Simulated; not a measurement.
Consider Ta in the bcc (W type) structure (space group Im-3m, No. 229; a = 3.282 Å).

The other end (x = 1) is W in the bcc (W type) structure (space group Im-3m, No. 229): 15.69 Å³/atom, gap zero.

The values are results of PBEsol, no SOC, not measurements.

Base values:

The volume per atom is 17.68 Å³.

Perturbation: a fraction x = 0.333 of the Ta sites is given to W, ordered in a cell of 3 atoms (starting symmetry P-3m1) and fully relaxed.

Starting cell:

```xyz
3
Lattice="-1.6203 1.6203 1.6203 -3.2405 -3.2405 0.0000 3.2405 0.0000 3.2405" Properties=species:S:1:pos:R:3 pbc="T T T"
Ta     0.0000     0.0000     0.0000
W      0.0000     0.0000     3.2405
Ta    -1.6203    -1.6203     1.6203
```

**Question.** Predict the new mixing energy.

**Answer.** The mixing energy comes out as -0.06 eV/atom (to 0.01 eV only: unlike meshes or grids).

**Question.** Predict the new volume per atom.

**Answer.** The volume per atom decreases by 0.795 Å³, from 17.68 Å³ to 16.88 Å³.

Each cell is one ordered arrangement of few atoms, which overstates ordering effects compared with a random alloy. Whether these cells are dynamically stable was not tested. All final runs are without spin polarisation.
